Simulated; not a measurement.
Structure of amorphous Nb$_{16}$O$_{40}$H$_{2}$ (periodic cell): The frame is taken from the quench, at a set temperature of 300 K (mean kinetic temperature of the stretch 380 K), run with the CHGNet potential and a short-range wall. O atoms were pushed apart under 1.9 Å during the dynamics, to hinder bonds among them. The volume is set by the preparation, not predicted. It is a model cell: composition and starting density were chosen by hand, and all elements were melted together. Formal charges leave 2 electrons over. Levels lie close to the Fermi energy in this frame, and no moments were tried. The stretch lasted under a few ps.

```
CELL_PARAMETERS angstrom
      9.40246     0.00000     0.00000
      0.00000     9.40246     0.00000
      0.00000     0.00000     9.40246
ATOMIC_POSITIONS crystal
  Nb 0.88566 0.05443 0.80416
  Nb 0.14374 0.58162 0.70772
  Nb 0.36617 0.48738 0.43425
  Nb 0.16516 0.17869 0.62836
  Nb 0.32998 0.16584 0.97686
  Nb 0.27084 0.54308 0.03735
  Nb 0.53495 0.40685 0.78463
  Nb 0.80285 0.16034 0.45169
  Nb 0.78031 0.52117 0.55124
  Nb 0.63453 0.80317 0.34765
  Nb 0.76725 0.78738 0.97945
  Nb 0.84508 0.41724 0.97691
  Nb 0.41560 0.11871 0.34560
  Nb 0.00616 0.00669 0.17335
  Nb 0.06620 0.71111 0.30328
  Nb 0.39676 0.80103 0.82680
  O  0.90497 0.65112 0.39155
  O  0.18443 0.22854 0.83933
  O  0.45982 0.59386 0.30577
  O  0.53060 0.45063 0.57130
  O  0.78866 0.37055 0.40770
  O  0.32878 0.31365 0.33771
  O  0.83845 0.98934 0.03862
  O  0.08868 0.90697 0.34284
  O  0.92672 0.15642 0.26685
  O  0.29100 0.06668 0.51787
  O  0.17044 0.55348 0.21180
  O  0.91008 0.23322 0.91374
  O  0.85673 0.62041 0.93070
  O  0.64674 0.40125 0.98068
  O  0.44566 0.09502 0.14769
  O  0.05867 0.02210 0.73328
  O  0.46670 0.89532 0.35317
  O  0.30654 0.72892 0.04259
  O  0.37264 0.97872 0.89324
  O  0.89697 0.42111 0.16249
  O  0.21169 0.62409 0.50087
  O  0.47592 0.21561 0.80904
  O  0.18673 0.75562 0.77760
  O  0.68511 0.74703 0.16693
  O  0.43288 0.82739 0.63224
  O  0.97733 0.78385 0.13043
  O  0.15015 0.08694 0.06225
  O  0.38317 0.36228 0.02999
  O  0.39950 0.55764 0.82147
  O  0.95297 0.58631 0.64618
  O  0.58642 0.17672 0.42046
  O  0.79372 0.87505 0.79285
  O  0.56871 0.75617 0.91736
  O  0.21538 0.38353 0.62550
  O  0.67069 0.67758 0.50017
  O  0.74335 0.42133 0.72687
  O  0.76332 0.12155 0.65116
  O  0.76303 0.95149 0.40419
  O  0.99296 0.21719 0.52962
  O  0.11518 0.49992 0.89650
  H  0.38771 0.87290 0.54400
  H  0.84606 0.41445 0.25694
```

The numbers are results of PBE, scalar-relativistic without spin-orbit coupling (plane waves to 420 eV, PAW), not measurements. Sampling: the zone centre alone; Fermi-Dirac width 0.02 eV; no spin polarisation. One k-point is coarse where levels lie close to the Fermi energy, as here: forces can move by some tenths of an eV/Å on a denser mesh.

Problem. What static pressure (without the ions' kinetic part) does the frame have on this sampling and cutoff?

Solution. -2.47 GPa

Problem. List the forces that the calculation returns.

Solution. 
| atom | Fx | Fy | Fz |
|---|---|---|---|
| Nb1 | -2.09 | 0.95 | 0.56 |
| Nb2 | -1.05 | -1.42 | -1.40 |
| Nb3 | 0.49 | 0.70 | 0.22 |
| Nb4 | -0.39 | 2.06 | 1.18 |
| Nb5 | -0.53 | 1.26 | -1.89 |
| Nb6 | -0.96 | -1.66 | -0.43 |
| Nb7 | -0.29 | -1.80 | 1.12 |
| Nb8 | 0.05 | -0.22 | -0.38 |
| Nb9 | 0.36 | -0.48 | -1.40 |
| Nb10 | 1.03 | 0.41 | 0.87 |
| Nb11 | -0.16 | 0.37 | 0.36 |
| Nb12 | -1.14 | -0.88 | -1.45 |
| Nb13 | 1.16 | 0.20 | -0.17 |
| Nb14 | -0.07 | -0.44 | -0.81 |
| Nb15 | -1.73 | -0.73 | 0.31 |
| Nb16 | -0.30 | -0.83 | 0.47 |
| O17 | 1.20 | -0.22 | -0.67 |
| O18 | 1.81 | -1.22 | -0.42 |
| O19 | -0.46 | -0.55 | 1.08 |
| O20 | -1.19 | -0.07 | 0.09 |
| O21 | -0.27 | 1.08 | 1.30 |
| O22 | 0.22 | -0.42 | 0.60 |
| O23 | 0.27 | -0.46 | -1.14 |
| O24 | 0.51 | 0.68 | -0.38 |
| O25 | -0.58 | -0.63 | 0.76 |
| O26 | 0.07 | 0.92 | -0.34 |
| O27 | 0.24 | -0.46 | 0.00 |
| O28 | -0.82 | 0.71 | -0.23 |
| O29 | -0.22 | -0.37 | -0.01 |
| O30 | 1.20 | 0.28 | -0.88 |
| O31 | -0.91 | 0.62 | 0.77 |
| O32 | 0.51 | -0.52 | -0.81 |
| O33 | -0.97 | 1.24 | 0.12 |
| O34 | 0.75 | 0.50 | -1.15 |
| O35 | -0.26 | 0.63 | -0.03 |
| O36 | -0.10 | 0.24 | 0.18 |
| O37 | 0.66 | -0.18 | -1.11 |
| O38 | 0.51 | 2.05 | -0.30 |
| O39 | 0.72 | 0.39 | -0.02 |
| O40 | 0.30 | 0.25 | -0.41 |
| O41 | -0.46 | 0.46 | -0.81 |
| O42 | 0.43 | 0.10 | 0.63 |
| O43 | -0.13 | -0.52 | 1.43 |
| O44 | -1.28 | 0.45 | 0.45 |
| O45 | -0.35 | -0.07 | -0.36 |
| O46 | 0.49 | -0.48 | 0.37 |
| O47 | -0.56 | -0.63 | -0.39 |
| O48 | 0.03 | -0.20 | 0.52 |
| O49 | 1.64 | 0.19 | -0.21 |
| O50 | 0.54 | -0.20 | -0.57 |
| O51 | -0.58 | -0.11 | 0.97 |
| O52 | -0.48 | 0.49 | 0.43 |
| O53 | 1.06 | -0.13 | 0.44 |
| O54 | -0.29 | 0.11 | -0.82 |
| O55 | 0.92 | -0.75 | 0.62 |
| O56 | 0.59 | 0.15 | 1.38 |
| H57 | 0.70 | -0.64 | 1.48 |
| H58 | 0.18 | -0.24 | 0.29 |
(forces in eV/Å)
